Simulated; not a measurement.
Base system: Ti3Al (space group P6_3/mmc, No. 194; a = 5.756 Å, c = 4.655 Å). Axes: x lies along a and z along c of the hexagonal cell.

Structures relaxed with PBE (PAW; 420 eV plane waves; no SOC).

Base:

Simulated powder pattern, Co Kα, λ = 1.79026 Å (kinematic, ideal powder, no thermal factors, no anomalous dispersion; the 14 strongest lines at most, above 2 %, up to 2θ = 90°):

```json
[
 {"2θ (°)": "30.51", "I/Imax (%)": "6.6", "hkl": "(101)"},
 {"2θ (°)": "36.24", "I/Imax (%)": "2.2", "hkl": "(110)"},
 {"2θ (°)": "42.10", "I/Imax (%)": "25", "hkl": "(200)"},
 {"2θ (°)": "45.24", "I/Imax (%)": "27", "hkl": "(002)"},
 {"2θ (°)": "48.08", "I/Imax (%)": "100", "hkl": "(201)"},
 {"2θ (°)": "63.50", "I/Imax (%)": "14", "hkl": "(202)"},
 {"2θ (°)": "76.94", "I/Imax (%)": "15", "hkl": "(220)"},
 {"2θ (°)": "85.62", "I/Imax (%)": "18", "hkl": "(203)"}
]
```

After one change:

Simulated powder pattern, Co Kα, λ = 1.79026 Å (kinematic, ideal powder, no thermal factors, no anomalous dispersion; the 14 strongest lines at most, above 2 %, up to 2θ = 90°):

| 2θ (°) | I/Imax (%) |
|---|---|
| 30.58 | 6.7 |
| 36.74 | 2.2 |
| 42.68 | 25 |
| 44.90 | 28 |
| 48.53 | 100 |
| 63.67 | 14 |
| 78.14 | 15 |
| 85.47 | 18 |

Task: Which change produced these results?
(A) biaxial strain −1.30 %, plane normal [001], relaxed out of plane
(B) uniaxial strain ε_zz = −1.46 %
(C) isotropic strain +5.44 %
(D) strain tensor (xx, yy, zz, yz, xz, xy) = (+0.03, +0.55, −0.98, −0.90, −0.57, −0.58) %

Result: A, biaxial strain −1.30 %, plane normal [001], relaxed out of plane. Its volume per atom is 16.38 Å³ against 16.69 Å³, and its space group is P6_3/mmc (No. 194).

Whether these cells are dynamically stable was not tested. All final runs are without spin polarisation.
